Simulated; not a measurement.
Surface dipole of F on the unreconstructed (0001) surface of hcp Co, ferromagnetic against coverage, at the site 'hollow Co-Co-Co over Co at depth 2.0 Å', the lowest in the largest cell among the sites where it stayed whole and in place in three cells or more (slabs this thin don't tell apart sites within some 0.05 eV). Each cell holds one F; the change of the work function counts from the clean slab in the same cell, the adsorption energy from ½ F2(g) (no zero-point or thermal terms).

Computed with PBE (plane waves to 420 eV, PAW).

Slabs of 4 planes (6.0 Å), the lower half held, dipole-corrected, Fermi-Dirac smearing 0.1 eV, no spin-orbit coupling.

| area an adsorbate A (Å²) | k-mesh | Δφ (eV) | E_ads (eV) | height (Å) | moment of the cell (μB) |
|---|---|---|---|---|---|
| 48.4 | 5x5 | 0.23 | -3.07 | 1.50 | 61.40 |
| 21.5 | 7x7 | 0.46 | -3.07 | 1.46 | 27.25 |
| 10.8 | 7x14 | 1.11 | -2.95 | 1.42 | 13.92 |

**Question.** Work out the dipole that each adsorbate adds along the outward normal, from the Helmholtz relation, and say how it changes with coverage.

**Answer.** A sheet of dipoles p at n = 1/A per area shifts the vacuum level, Δφ = −e n p/ε₀, so p = −ε₀ A Δφ/e with ε₀ = 0.005526 e/(V·Å) and 1 e·Å = 4.803 D. A = 48.4 Å²: p = -0.062 e·Å = -0.30 D. A = 21.5 Å²: p = -0.055 e·Å = -0.26 D. A = 10.8 Å²: p = -0.066 e·Å = -0.32 D. The dipole points into the surface at the lowest coverage (positive end inward, raising the work function) and keeps that direction throughout. Its size shows no steady trend: it dips at the middle coverage and is back near its first value in the densest layer. At the lowest coverage a few hundredths of an eV in Δφ would shift the dipole by as much as it differs from the other two, so those differences shouldn't be read as a real rise or fall.

Topping's model of dipoles that weaken each other is not fitted: it wants three cells n × n with a clear dipole that keeps its sign and shrinks with coverage.

Binding. From the thinnest to the densest layer E_ads moves by 0.12 eV: binding is weaker in the densest layer. The slabs are thin and the meshes differ from cell to cell, which leaves some hundredths of an eV open.
